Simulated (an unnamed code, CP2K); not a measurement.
An unnamed-code input for a self-consistent single point of CsBr (Fm-3m, 2 atoms in the cell) (DFT, PBEsol, plane waves, PAW files made with PBE):

Unnamed-code input:
```yaml
crystal:
  lattice:
    - [0.00000000, 3.66103500, 3.66103500]
    - [3.66103500, 0.00000000, 3.66103500]
    - [3.66103500, 3.66103500, 0.00000000]
  atoms:
    - { symbol: Cs, position: [0.00000000, 0.00000000, 0.00000000] }
    - { symbol: Br, position: [0.50000000, 0.50000000, 0.50000000] }
basis:
  ecutwfc: 420.0
kpoints:
  mp_grid: { grid: [6, 6, 6] }
hamiltonian:
  xc: pbesol
  pseudopotentials: { paw: { folder: ./paw }, kind: paw }
scf:
  occupations: { method: fermi_dirac, width: 0.01 }
output:
  forces: true
  eigenvalues: true
  stress: true
```

Question: Translate this input to CP2K.

Answer: One input that does it (others would too):

```
&GLOBAL
  PROJECT scf
  RUN_TYPE ENERGY_FORCE
  PRINT_LEVEL LOW
&END GLOBAL
&FORCE_EVAL
  METHOD Quickstep
  STRESS_TENSOR ANALYTICAL
  &DFT
    BASIS_SET_FILE_NAME BASIS_MOLOPT
    POTENTIAL_FILE_NAME GTH_POTENTIALS
    &QS
      METHOD GPW
      EPS_DEFAULT 1E-11
    &END QS
    &MGRID
      CUTOFF 500
      REL_CUTOFF 50
      NGRIDS 5
    &END MGRID
    &SCF
      SCF_GUESS ATOMIC
      EPS_SCF 1E-7
      MAX_SCF 100
      ADDED_MOS 4
      &DIAGONALIZATION
        ALGORITHM STANDARD
      &END DIAGONALIZATION
      &MIXING
        METHOD BROYDEN_MIXING
        ALPHA 0.4
        NBUFFER 8
      &END MIXING
      &SMEAR ON
        METHOD FERMI_DIRAC
        ELECTRONIC_TEMPERATURE [K] 116.05
      &END SMEAR
    &END SCF
    &KPOINTS
      SCHEME MONKHORST-PACK 6 6 6
      GAMMA_CENTERED T
    &END KPOINTS
    &XC
      &XC_FUNCTIONAL
        &PBE
          PARAMETRIZATION PBESOL
        &END PBE
      &END XC_FUNCTIONAL
    &END XC
    &PRINT
      &MO
        EIGENVALUES T
        OCCUPATION_NUMBERS T
        NDIGITS 8
        FILENAME mo
        &EACH
          QS_SCF 0
        &END EACH
        ADD_LAST NUMERIC
      &END MO
      &MULLIKEN OFF
      &END MULLIKEN
    &END PRINT
  &END DFT
  &SUBSYS
    &CELL
      A 5.17748500 0.00000000 0.00000000
      B 2.58874300 4.48383400 0.00000000
      C 2.58874300 1.49461100 4.22739900
      PERIODIC XYZ
    &END CELL
    &COORD
      SCALED
      Cs       0.00000000     0.00000000     0.00000000
      Br       0.50000000     0.50000000     0.50000000
    &END COORD
    &KIND Cs
      BASIS_SET DZVP-MOLOPT-SR-GTH
      POTENTIAL GTH-PBE-q9
    &END KIND
    &KIND Br
      BASIS_SET DZVP-MOLOPT-SR-GTH
      POTENTIAL GTH-PBE-q7
    &END KIND
  &END SUBSYS
  &PRINT
    &FORCES ON
    &END FORCES
    &STRESS_TENSOR ON
    &END STRESS_TENSOR
  &END PRINT
&END FORCE_EVAL
```

Basis, cutoffs, solver keys and any potentials are the target program's own. This input uses DFT PBEsol, GPW, DZVP-MOLOPT-SR-GTH basis, GTH-PBE potentials (GTH_POTENTIALS). Both were run: pressure -0.58 GPa in the unnamed code and -0.35 in CP2K; gap on the mesh 4.216 eV in the unnamed code and 4.284 in CP2K. The unnamed code's pressure is the one without its finite-basis correction.

On the unnamed code: the starting cell comes from a database of computed structures (which also holds hypothetical and non-ambient phases and stackings), without a prior relaxation at this level.

On CP2K: the starting cell comes from a database of computed structures (which also holds hypothetical and non-ambient phases and stackings), without a prior relaxation at this level. Values carry the incompleteness of an atom-centred basis. The potentials were made for another functional than the one used.
